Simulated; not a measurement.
## Rock-salt GaP (model structure)

Calculation: rVV10 (PAW).

Settings: plane-wave cutoff 500 eV, 14×14×14 k mesh, Fermi–Dirac smearing 0.05 eV, scalar-relativistic PAW data made under PBE.

Cell (relaxed at this level):

Space group Fm-3m (No. 225); a = b = c = 5.2223 Å, α = β = γ = 90.00°

```
atom  site  symmetry       x       y       z
----  ----  --------  ------  ------  ------
Ga      4a      m-3m  0.0000  0.0000  0.0000
P       4b      m-3m  0.5000  0.5000  0.5000
```
(The calculation used a cell of 2 atoms; values per cell refer to that cell.)

| Quantity | Result |
|---|---|
| band gap | zero (no gap) |

Note: the cell keeps the symmetry of its start, so it can be a saddle point.

Spin–orbit coupling is not included.

Static lattice: no zero-point or thermal effects.

A model structure was made by putting elements into a prototype or built by hand; it is no filed structure, need not be a known phase, and can be a saddle point held by its symmetry.

The program is a code for electronic structure.
